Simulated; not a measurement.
Consider interstitial Li in corundum, charge state +1. The step: Li moves alone to another site; the atom moves 3.53 Å along (-0.33, 0.33, -0.17) of the unit cell; the moving atom starts with neighbours 2 Al at 2.17; 6 O at 1.96 Å and ends with 2 Al at 2.17; 6 O at 1.96 Å. A PBE band (plane-wave PAW, the Γ point alone, 120 host sites, 27 SCF runs with any check of the saddle's order, static, no finite-size correction) gives a forward barrier of 2.40 eV. The saddle point's order was not checked, and it lies on a symmetry element of the cell, where a band can be held. The charge state is imposed; whether it is stable for some Fermi level was not computed. Sites that were not tried may lie lower.

Single points at the band's start and saddle point can refine it. Rough cost of one point, in units of the band's mean SCF on the same machine:

```json
[
 {"Level": "PBE, a 2×2×2 k-point mesh shifted by half a step along c", "Cost of one point": "about 7"},
 {"Level": "r2SCAN at 500 eV, the Γ point alone", "Cost of one point": "about 3"}
]
```

Question: Which of these move the barrier by more than 0.1 eV, and how far does each move it?

Answer: Not one does. PBE, a 2×2×2 k-point mesh shifted by half a step along c: +0.01 eV; r2SCAN at 500 eV, the Γ point alone: +0.04 eV. Each functional is compared with PBE at the same k-points.

The program is a quantum-chemistry and plane-wave code.
